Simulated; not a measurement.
The starting structures come from a database of crystals and need not be the phases stable at ambient conditions.

 Where the default PAW files enter, the runs use the earlier of the program's two default sets.

**Evanescent states of BiOF (P4/nmm, not sure to be the ambient phase, 6 atoms a cell, 14.6 Å³ an atom, -3 GPa at this level) along the normal of (001)**

Calculation: PBEsol (plane waves, PAW).

No gap correction and no spin-orbit coupling; mid-gap values are interpolated between computed energies.

Energies count from the valence-band top; κ is the least over a 8×8 mesh across the current.

```
E (eV)  κ (1/Å)  where
------  -------  -----
0.07      0.144      Γ
0.23      0.240  off Γ
0.38      0.295  off Γ
0.53      0.318      Γ
0.68      0.331      Γ
0.82      0.341      Γ
0.97      0.348      Γ
1.12      0.353      Γ
1.27      0.356      Γ
1.43      0.356      Γ
1.57      0.356      Γ
1.73      0.353      Γ
1.88      0.348      Γ
2.02      0.342      Γ
2.17      0.333      Γ
2.33      0.322      Γ
2.48      0.308      Γ
2.62      0.291      Γ
2.77      0.268      Γ
2.92      0.236      Γ
3.08      0.101      Γ
```

Question: How thick must the barrier be to attenuate the transmission by 10^6 when the electrodes' Fermi level lies at 0.82 eV, and what attenuation does that film give at 0.53 eV?

Answer: d = 6 ln 10 / (2 × 0.341) = 20.3 Å. At 0.53 eV it gives 6 × 0.318/0.341 = 5.6 decades.
